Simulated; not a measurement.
Reference: MgSe (F-43m), PBEsol, rigid bands (plane waves, PAW, scalar-relativistic); axes and stresses refer to this cell.

```yaml
crystal:
  lattice:
    - [0.00000, 2.96856, 2.96856]
    - [2.96856, 0.00000, 2.96856]
    - [2.96856, 2.96856, 0.00000]
  atoms:
    - { symbol: Mg, position: [0.00000, 0.00000, 0.00000] }
    - { symbol: Se, position: [0.25000, 0.25000, 0.25000] }
```

- Seebeck coefficient, n-type 1e19 cm⁻³ = -111 μV/K
- hole conductivity mass = 1.27 mₑ
- electron conductivity mass = 0.194 mₑ

**Question.** Change: spin-orbit coupling switched on. What happens to Seebeck coefficient, n-type 1e19 cm⁻³, hole conductivity mass, electron conductivity mass?

**Answer.** Seebeck coefficient, n-type 1e19 cm⁻³ moves little, to -111 μV/K; hole conductivity mass rises to 1.44 mₑ; electron conductivity mass moves little, to 0.193 mₑ.

Masses are for dilute carriers at 300 K, harmonic means over directions unless an axis is named. Seebeck coefficients are for the stated density at 300 K, with one relaxation time for all states and whether or not that doping can be reached. Spin-orbit coupling is left out unless a row names it.

MgSe (F-43m) is not the form stable at room temperature and pressure; it is a metastable, high-pressure, high- or low-temperature or hypothetical form.
